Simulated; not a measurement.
Surface energy of the (100) surface of rock-salt HfC in its 1x1 cell (cut with top plane C + Hf, bottom plane C + Hf), outermost plane spacing 2.33 Å in the ideal cut, worked from total energies, which count from the potentials' own zero.

These are PBE (plane waves to 420 eV, PAW) values and carry that method's errors.

Slab: 12 atoms, C6Hf6, 11.6 Å thick at the start; k 11x11x1, smearing 0.1 eV, dipole-corrected; all atoms relaxed; held to the start's symmetry, so lower structures may exist; no spin, no spin-orbit, no U.

```
quantity                                              value
-------------------------------------------  --------------
slab, C6Hf6                                  -95842.5373 eV
bulk cell, CHf, on the slab's in-plane mesh  -15974.1412 eV
area of one face                                  10.817 Å²
```

### Question
What surface energy follows, as the mean over the slab's two faces?

### Answer
the slab holds N = 6 bulk cells, so E(slab) − N·E(bulk) = 2.310 eV. Divided by 2A = 21.63 Å² this is 106.8 meV/Å², and with 1 eV/Å² = 16.02 J/m², γ = 1.71 J/m².
